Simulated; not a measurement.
Take CaF$_{2}$ in the fluorite structure (space group Fm-3m, No. 225; a = 5.439 Å) as the base. Axes: x, y, z lie along the cube axes.

Modification: a free-standing slab of 2 layers (6 atoms, 3 a layer) is cut normal to [111], with 15 Å of vacuum and the in-plane cell held at bulk.

Level of theory: r2SCAN, PAW, 500 eV (spin-orbit coupling left out).

### Question
Give the band edges at the high-symmetry points of the new zone, measured from its valence-band maximum.

### Answer
```json
[
 {"point": "Γ", "valence edge (eV)": "-0.19", "conduction edge (eV)": "7.50"},
 {"point": "M", "valence edge (eV)": "0.00", "conduction edge (eV)": "8.92"},
 {"point": "K", "valence edge (eV)": "-0.03", "conduction edge (eV)": "9.16"}
]
```

The gap is 7.50 eV, indirect: the valence-band maximum lies on the line Γ–M, 0.83 of the way to M (M itself is level with it to the digits shown), and the conduction-band minimum at Γ.

Stability against distortions was not tested. Labels are those of the standard path for the cell's own space group.
